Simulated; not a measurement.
Data:

End structure of the (110) surface of diamond, H on every dangling bond (bottom of the slab: built like the top, H on every dangling bond, free):

```
CELL_PARAMETERS angstrom
      2.52547     0.00000     0.00000
      0.00000     3.57155     0.00000
      0.00000     0.00000    28.00000
ATOMIC_POSITIONS crystal
  C  0.00000 0.99458 0.32052
  C  0.50000 0.75542 0.32052
  C  0.50000 0.49920 0.36462
  C  0.00000 0.25080 0.36462
  C  0.00000 0.00019 0.40980
  C  0.50000 0.74981 0.40980
  C  0.50000 0.50000 0.45490
  C  0.00000 0.25000 0.45490
  C  0.00000 0.00000 0.50000
  C  0.50000 0.75000 0.50000
  C  0.50000 0.50000 0.54509
  C  0.00000 0.25000 0.54509
  C  0.00000 0.00019 0.59019
  C  0.50000 0.74981 0.59019
  C  0.50000 0.49920 0.63538
  C  0.00000 0.25080 0.63538
  C  0.00000 0.99458 0.67948
  C  0.50000 0.75542 0.67948
  H  0.00000 0.16256 0.28763
  H  0.50000 0.58744 0.28763
  H  0.00000 0.16256 0.71237
  H  0.50000 0.58744 0.71237
```

Model: 22-atom slab, 11.9 Å thick at the start with caps and adatoms (thin: gaps and levels are the slab's own), 6x4x1 mesh, Fermi-Dirac 0.025 eV, dipole correction, single point; on the structure that PBE left under its start's symmetry; no spin, no spin-orbit, no U.

Problem. Predict the highest filled level below the top vacuum level from HSE06, at the PBE geometry.

Solution. 3.57 eV

Problem. What is the computed gap of the slab on its k-mesh (HSE06, at the PBE geometry)?

Solution. 2.84 eV
